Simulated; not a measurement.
# Response to strain in GaP

Take GaP in the zinc blende structure (space group F-43m, No. 216; a = 5.451 Å) as the base. Axes: x, y, z lie along the cube axes.

Strains are applied to the cell and any free atomic positions relax; under biaxial strain the out-of-plane vector relaxes too.

Method: r2SCAN, PAW, 500 eV (scalar-relativistic without spin-orbit coupling).

Candidates:
(a) biaxial strain +1.25 %, plane normal [111], relaxed out of plane
(b) biaxial strain +0.83 %, plane normal [111], relaxed out of plane
(c) biaxial strain +0.42 %, plane normal [111], relaxed out of plane
(d) biaxial strain +2.50 %, plane normal [111], relaxed out of plane
(e) biaxial strain +2.08 %, plane normal [111], relaxed out of plane

Task: Order them by out-of-plane strain, lowest first.

Result: (d) biaxial strain +2.50 %, plane normal [111], relaxed out of plane (-1.00 %), (e) biaxial strain +2.08 %, plane normal [111], relaxed out of plane (-0.84 %), (a) biaxial strain +1.25 %, plane normal [111], relaxed out of plane (-0.51 %), (b) biaxial strain +0.83 %, plane normal [111], relaxed out of plane (-0.34 %), (c) biaxial strain +0.42 %, plane normal [111], relaxed out of plane (-0.17 %)

No phonon test of stability was made.
